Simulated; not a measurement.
Antifluorite Rb2S was calculated with G0W0@r²SCAN (unnamed code hard PAW, contour deformation).

The same calculation (at the measured cell, 37.305 Å³/atom) with different numerical settings; throughout: k mesh 2×2×2:

| run | response cutoff (eV) | empty bands | quasiparticle gap on the mesh (eV) | quasiparticle gap at Γ (eV) | rough time |
|---|---|---|---|---|---|
| 1 | 100 | 467 | 3.635 | 4.097 | 40 core-s |
| 2 | 150 | 858 | 3.715 | 4.164 | 2 core-min |
| 3 | 200 | 1320 | 3.752 | 4.192 | 7 core-min |
| 4 | 250 | 1845 | 3.771 | 4.207 | 10 core-min |
| 5 | 300 | 2426 | 3.782 | 4.215 | 20 core-min |

In the column quasiparticle gap on the mesh (eV) the first row differs from the last by -0.147 and the next to last by -0.011.

The last row is no converged limit: other settings stay fixed.

Spin–orbit coupling is not included.
